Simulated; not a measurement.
The (010) face of alpha gallium can be cut between different planes. Symmetric, stoichiometric slabs relaxed in the 1x1 cell (21.0 Å²): top plane 2 Ga, 1.45 Å over the next in the ideal cut; top plane 2 Ga, 2.42 Å over the next in the ideal cut.

The numbers are results of PBE (plane waves to 420 eV, PAW), not measurements.

**Question.** Rank these by surface energy (lowest first), as PBE gives it.

**Answer.** the cut with an outer spacing of 1.45 Å (0.84 J/m²), the cut with an outer spacing of 2.42 Å (0.90 J/m²)
